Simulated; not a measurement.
# A computed series for SnS2: response to strain

Take SnS2 in the CdI2 type structure (space group P-3m1, No. 164; a = 3.6694 Å, c = 5.8062 Å; layered, stacked along the Cartesian z axis) as the base. Axes: x lies along a and z along c of the hexagonal cell.

Strains are applied to the cell and any free atomic positions relax; under stress the whole cell relaxes.

The values are results of PBE-D3(BJ), no SOC, not measurements.

Candidates:
(a) uniaxial strain ε_zz = +3.14 %
(b) uniaxial stress, 2 GPa tension along x
(c) uniaxial strain ε_yy = −1.62 %

Before the change:

The band gap comes out as 1.27 eV.

Question: Order them by band gap, highest first.

Answer: (a) uniaxial strain ε_zz = +3.14 % (1.42 eV), (c) uniaxial strain ε_yy = −1.62 % (1.23 eV), (b) uniaxial stress, 2 GPa tension along x (1.09 eV)

Beyond what the load breaks, stability against distortions was not tested.
